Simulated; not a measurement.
**What isotropic strain −0.84 % does to CdTe**

The parent structure is CdTe in the zinc blende structure (space group F-43m, No. 216; a = 6.558 Å).

The change: an isotropic linear strain of −0.84 %, atoms relaxed at fixed cell.

All numbers come from r2SCAN/PAW, no SOC, earlier PAW set. k-mesh 9×9×9 (Γ-centred); smearing 0.05 eV (Fermi–Dirac).

Volume per atom: 34.38 Å³ (base 35.26 Å³)
Space group: F-43m (No. 216) (base F-43m (No. 216))
Shortest interatomic distance: 2.816 Å (base 2.840 Å)
Energy relative to the base (free energy F): +3.0 meV/atom
Pressure: 1.09 GPa (base 0.01 GPa)
Band gap: 1.24 eV (base 1.16 eV)
Gap character: direct at Γ (base direct at Γ)
Mean gap deformation potential ΔEg/Δln V: -3.2 eV
Width of the top valence band: 2.20 eV (base 2.09 eV)
Electron mass (principal values): 0.093 mₑ (at Γ) (base 0.089 mₑ (at Γ))
Hole mass (degenerate bands, along [100]): 0.095, 0.52, 0.52 mₑ (at Γ) (base 0.092, 0.55, 0.55 mₑ (at Γ))
Valley order (the lowest conduction-band minima on the path, energy above the VBM, named in the base's zone): Γ 1.24 eV; L along ⟨111⟩ 2.23 eV (base Γ 1.16 eV; L along ⟨111⟩ 2.20 eV)

Final structure:

```yaml
crystal:
  lattice:
    - [0.00000, 3.25149, 3.25149]
    - [3.25149, 0.00000, 3.25149]
    - [3.25149, 3.25149, 0.00000]
  atoms:
    - { symbol: Te, position: [0.75000, 0.75000, 0.75000] }
    - { symbol: Cd, position: [0.00000, 0.00000, 0.00000] }
```

Spin-orbit coupling, missing from the scalar runs, can matter with Te. Masses are band curvatures over ±0.01 Å⁻¹ around the edge. One number stands for values within 4 % of each other. Stability against distortions was not tested.
